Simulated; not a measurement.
**Fe: biaxial strain +3.74 %, plane normal [001], relaxed out of plane**

Start from Fe in the hcp (Mg type) structure (space group P6_3/mmc, No. 194; a = 2.430 Å, c = 3.844 Å; not spin-polarised; a cell from a computed database, its experimental status unchecked; relaxed with 0.1 eV smearing). Axes: x lies along a and z along c of the hexagonal cell.

Modification: tensile biaxial strain of 3.74 % in the plane normal to [001], as in epitaxy on a mismatched substrate; the out-of-plane cell vector and the atoms relax.

All numbers come from PBEsol, no spin-orbit coupling. k-mesh 27×27×15 (Γ-centred); smearing 0.1 eV (Fermi–Dirac).

| quantity | base | changed | shift |
|---|---|---|---|
| volume per atom | 9.83 Å³ | 10.38 Å³ | +0.55 Å³ |
| space group | P6_3/mmc (No. 194) | P6_3/mmc (No. 194) | – |
| shortest interatomic distance | 2.379 Å | 2.383 Å | +0.0032 Å |
| pressure (mean of the normal stresses, compression positive) | 0.0 GPa | -14.3 GPa | -14.3 GPa |
| band gap | zero | zero | – |
| out-of-plane strain | – | -1.84 % | – |
| ratio −ε⊥/ε∥ | – | 0.49 | – |
| mean in-plane stress (compression positive) | – | -21.5 GPa | – |

Stability against distortions was not tested. Parallel starting moments died away for the base; another magnetic solution, such as an antiferromagnetic one, may exist. The strained cell was run only without spin, although a larger volume favours magnetism in iron, so the shifts hold for the non-magnetic state. This is not the structure that Fe has at room temperature and ambient pressure.
